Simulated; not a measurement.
**Response to strain and stress in InSb**

The parent structure is InSb in the rock salt structure (space group Fm-3m, No. 225; a = 6.0880 Å). Axes: x, y, z lie along the cube axes.

Atoms relax in every strained cell; under biaxial strain the out-of-plane vector relaxes, under stress the whole cell.

Computed with an electronic-structure code, r2SCAN, PAW, cutoff 500 eV, no spin-orbit coupling.

Candidates:
(a) biaxial strain +4.18 %, plane normal [001]
(b) tensor shear ε_xy = +2.01 %
(c) strain tensor (xx, yy, zz, yz, xz, xy) = (−1.43, +2.42, +0.64, −1.01, −1.46, +0.83) %
(d) uniaxial strain ε_zz = −4.21 %

Notes on the quantities. energy relative to the base: free energy F.

Problem. Order them by energy relative to the base, lowest first.

Solution. (b) tensor shear ε_xy = +2.01 % (+1.1 meV/atom), (c) strain tensor (xx, yy, zz, yz, xz, xy) = (−1.43, +2.42, +0.64, −1.01, −1.46, +0.83) % (+8.1 meV/atom), (d) uniaxial strain ε_zz = −4.21 % (+22 meV/atom), (a) biaxial strain +4.18 %, plane normal [001] (+34 meV/atom)

Relaxations can't break the symmetry they start with, and stability was not tested. The rock salt parent was relaxed at zero pressure, where real InSb has the zinc blende structure.
